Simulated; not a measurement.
A run: Bi2Se3 with a change (strain tensor (xx, yy, zz, yz, xz, xy) = (−1.04, −2.26, −1.52, −0.09, −0.03, +0.69) %); PBE-D3(BJ), no SOC, earlier PAW set.

Input:

Input:
```yaml
crystal:
  lattice:
    - [2.0565322993, 1.1751106376, 9.3361114261]
    - [-2.0447631096, 1.1465142973, 9.3371475254]
    - [-0.0188805623, -2.347225876, 9.3398597136]
  atoms:
    - { symbol: Bi, position: [0.4008796216, 0.4008796216, 0.4008796216] }
    - { symbol: Bi, position: [0.5991203784, 0.5991203784, 0.5991203784] }
    - { symbol: Se, position: [0, 0, 0] }
    - { symbol: Se, position: [0.2105223339, 0.2105223339, 0.2105223339] }
    - { symbol: Se, position: [0.7894776661, 0.7894776661, 0.7894776661] }
basis: { ecutwfc: 420, ecutrho_ratio: 4, xc_grid: 2, fft_grid_basis: typed }
kpoints: { mp_grid: { grid: [9, 9, 9] } }
hamiltonian:
  xc: pbe
  dispersion: d3bj
  pseudopotentials: { paw: { folder: ./paw }, kind: paw }
scf: { occupations: { method: fermi_dirac, width: 0.05 }, convergence: { dr2_threshold: 0.0000000005 } }
relax: { f_tol: 0.005, max_steps: 50 }
output: { forces: true, stress: true }
checkpoint: { write: state.ck, write_every: 1000 }
```

Output (explanatory and most iteration lines left out):

```
Relaxation: its limit of steps is 50 (relax.max_steps)
Pseudopotential: Bi, paw, valence charge 15
Pseudopotential: Se, paw, valence charge 16
Crystal: 5 atoms, lattice volume = 134.340 Å³
Basis set: ecut = 420 eV, 2607 PW (Γ), exchange–correlation on 144×144×144 points (8 copies of the dense FFT grid, shifted against one another)
Bands: 47, of which v1, the nominal top of the filled ones, is band 39 counted from 1 (38 counted from 0)
Symmetry: 2 space group operations
Space group: P-1 (ITA 2), of the structure as read, at distance tolerance 5.1e-5 Å
k-points: 365 of 729
Functional: x = pbe(κ = 0.804, μ = 0.2195149727645171), c = pbe(β = 0.06672455060314922)
SCF iter   1: F=—  HF=-41210.177697 eV  |F-HF|=—  |Δ(HF+E_count)|=         —  Δρ=2.97e-2  dr2=4.97e0  ethr=3.10e-3  ⟨swp⟩=8.5  Hψ=71144  notcnv=0  defer=28
SCF iter   2: F=—  HF=-41209.629917 eV  |F-HF|=—  |Δ(HF+E_count)|=   5.48e-1  Δρ=1.49e-2  dr2=7.98e-1  ethr=3.10e-3  ⟨swp⟩=2.2  Hψ=22595  notcnv=0  defer=505
SCF 1 converged in 13 iterations: F = -41209.545808 eV  dr2 = 2.77e-10
relax step   1: F+E_penalty+E_count = -41209.54580829 eV  Δ(F+E_penalty+E_count) = +0.000e0 eV  max|allowed force component| = 3.809e-1 eV/Å  Δτ_max = 0.0000 Å  (13 SCF iters, accepted)
Crystal: 5 atoms, lattice volume = 134.340 Å³
SCF iter   1: F=—  HF=-41209.560597 eV  |F-HF|=—  |Δ(HF+E_count)|=         —  Δρ=7.68e-3  dr2=6.99e-2  ethr=8.79e-5  ⟨swp⟩=1.0  Hψ=63003  notcnv=0  defer=275
SCF iter   2: F=—  HF=-41209.546403 eV  |F-HF|=—  |Δ(HF+E_count)|=   1.42e-2  Δρ=3.78e-3  dr2=1.79e-2  ethr=8.79e-5  ⟨swp⟩=2.0  Hψ=19149  notcnv=0  defer=275
SCF 2 converged in 12 iterations: F = -41209.543901 eV  dr2 = 6.86e-11
relax step   2: F+E_penalty+E_count = -41209.54390107 eV  Δ(F+E_penalty+E_count) = +1.907e-3 eV  max|allowed force component| = 4.070e-1 eV/Å  Δτ_max = 0.1449 Å  (12 SCF iters, rejected (line search))
Crystal: 5 atoms, lattice volume = 134.340 Å³
SCF iter   1: F=—  HF=-41209.574493 eV  |F-HF|=—  |Δ(HF+E_count)|=         —  Δρ=4.01e-3  dr2=1.85e-2  ethr=2.47e-4  ⟨swp⟩=4.9  Hψ=38015  notcnv=0  defer=520
SCF iter   2: F=—  HF=-41209.570511 eV  |F-HF|=—  |Δ(HF+E_count)|=   3.98e-3  Δρ=1.78e-3  dr2=3.22e-3  ethr=2.37e-5  ⟨swp⟩=2.0  Hψ=24240  notcnv=0  defer=526
SCF 3 converged in 12 iterations: F = -41209.570337 eV  dr2 = 5.85e-11
relax step   3: F+E_penalty+E_count = -41209.57033750 eV  Δ(F+E_penalty+E_count) = -2.453e-2 eV  max|allowed force component| = 1.562e-2 eV/Å  Δτ_max = 0.0688 Å  (12 SCF iters, accepted)
Crystal: 5 atoms, lattice volume = 134.340 Å³
SCF iter   1: F=—  HF=-41209.570220 eV  |F-HF|=—  |Δ(HF+E_count)|=         —  Δρ=2.51e-4  dr2=8.36e-5  ethr=1.49e-6  ⟨swp⟩=3.3  Hψ=36966  notcnv=0  defer=529
SCF iter   2: F=—  HF=-41209.570212 eV  |F-HF|=—  |Δ(HF+E_count)|=   8.17e-6  Δρ=1.48e-4  dr2=4.34e-5  ethr=1.07e-7  ⟨swp⟩=1.0  Hψ=20075  notcnv=0  defer=529
SCF 4 converged in 9 iterations: F = -41209.570264 eV  dr2 = 2.10e-10
relax step   4: F+E_penalty+E_count = -41209.57026441 eV  Δ(F+E_penalty+E_count) = +7.308e-5 eV  max|allowed force component| = 3.845e-2 eV/Å  Δτ_max = 0.0059 Å  (9 SCF iters, rejected (line search))
Crystal: 5 atoms, lattice volume = 134.340 Å³
SCF iter   1: F=—  HF=-41209.570364 eV  |F-HF|=—  |Δ(HF+E_count)|=         —  Δρ=1.59e-4  dr2=3.25e-5  ethr=3.88e-7  ⟨swp⟩=3.3  Hψ=37355  notcnv=0  defer=528
SCF iter   2: F=—  HF=-41209.570352 eV  |F-HF|=—  |Δ(HF+E_count)|=   1.19e-5  Δρ=8.91e-5  dr2=1.60e-5  ethr=4.17e-8  ⟨swp⟩=1.0  Hψ=20075  notcnv=0  defer=528
SCF 5 converged in 9 iterations: F = -41209.570405 eV  dr2 = 7.91e-11
relax step   5: F+E_penalty+E_count = -41209.57040500 eV  Δ(F+E_penalty+E_count) = -6.751e-5 eV  max|allowed force component| = 1.339e-3 eV/Å  Δτ_max = 0.0029 Å  (9 SCF iters, accepted)
SCF converged after 9 iterations
Free energy (F): -41209.570405 eV
Internal energy: -41209.570184 eV  (E = F + TS)
E sigma→0 (E₀):  -41209.570295 eV
Entropy (-TS):   -0.000221 eV (-0.044 meV/atom)
Fermi energy:    9.976404 eV
  E_disp       = -2.120385  (pairwise vdW)
--- Forces (eV/Å), atoms counted from 1 ---
  atom   1  Bi     0.00133882     0.00094464     0.00072451
  atom   2  Bi    -0.00133882    -0.00094464    -0.00072451
  atom   3  Se     0.00000000     0.00000000     0.00000000
  atom   4  Se    -0.00035507    -0.00017130    -0.00100664
  atom   5  Se     0.00035507     0.00017130     0.00100664
--- Stress (GPa, compression-positive) ---
        2.043407      -0.514545       0.321093
       -0.514545       3.015883       0.354723
        0.321093       0.354723       1.962231
  P = ⅓ Tr σ = 2.3405 GPa (23.405 kbar)
--- Relaxed structure (5 steps of the walk, 3 accepted, 0 SCFs on fresh bases) ---
  atoms:
    - { symbol: Bi, position: [0.4042997539155248, 0.4011355295687016, 0.3998331249685803] }
    - { symbol: Bi, position: [0.595700246084475, 0.5988644704312983, 0.6001668750314196] }
    - { symbol: Se, position: [0.0, 0.0, 0.0] }
    - { symbol: Se, position: [0.20224695874910079, 0.20946846108663547, 0.2125320836024233] }
    - { symbol: Se, position: [0.7977530412508993, 0.7905315389133646, 0.7874679163975769] }
```

Spin-orbit coupling, missing from the scalar runs, can matter with Bi. No phonon test of stability was made. The cell was made from Bi2Se3 in the Bi2Te3 type structure (space group R-3m, No. 166) by this change: strain tensor (xx, yy, zz, yz, xz, xy) = (−1.04, −2.26, −1.52, −0.09, −0.03, +0.69) %.
